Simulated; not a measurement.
For ZrAg (P4/nmm, No. 129), LDA (plane waves, PAW) gives:

```
Item                  Result
-------------------  -------
lattice parameter a  3.416 Å
c axis length        6.448 Å
```

Question: What does r²SCAN+rVV10 (PAW) give for the same quantities?

Answer: 
- lattice constant a: 3.464 Å (increases by 1.4 %)
- lattice parameter c: 6.582 Å (goes up by 2.1 %)

Changes are worked out from the printed values.

Unless a cell is named, each level is at its own relaxed cell (LDA 18.81, r²SCAN+rVV10 19.75 Å³/atom).

The program's density-functional and Hartree–Fock values are scalar-relativistic unless marked +SOC, with PAW data made under PBE.

The program is a quantum-chemistry and plane-wave code.
